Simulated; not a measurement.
I on the 1x1 (111) surface of fcc Cu, one in a 2x2 cell, energies for each (22.8 Å²). Energies are against ½ I2(g), without zero-point or thermal terms; each row is named by its start.

All values below come from PBE (plane waves to 420 eV, PAW).

Model: 17-atom slab, 6.2 Å thick at the start under the adsorbate (thin: gaps and levels are the slab's own), 6x6x1 mesh, Fermi-Dirac 0.1 eV, dipole correction, 8 atoms held, the rest relaxed; each run with such symmetry as its start has; no spin, no spin-orbit, no U, no dispersion correction.

A negative adsorption energy means that the adsorbate is more stable on the surface than in its reference. Starts that drift may end in the same place. Heights count from the host atoms within 0.3 Å of the top one.

```tsv
starting site	E_ads (eV)	height (Å)	nearest host atom (Å)	bonded to	Δ work function (eV)	lateral drift (Å)
top Cu	-1.17	2.48	Cu 2.49	Cu	0.46	0.0
hollow Cu-Cu-Cu over Cu at depth 2.1 Å	-1.49	2.25	Cu 2.69	3 Cu	-0.08	0.0
hollow Cu-Cu-Cu over Cu at depth 4.1 Å	-1.49	2.26	Cu 2.69	3 Cu	-0.10	0.0
bridge Cu-Cu (span 2.6 Å)	-1.49	2.26	Cu 2.69	3 Cu	-0.08	0.7
```

 
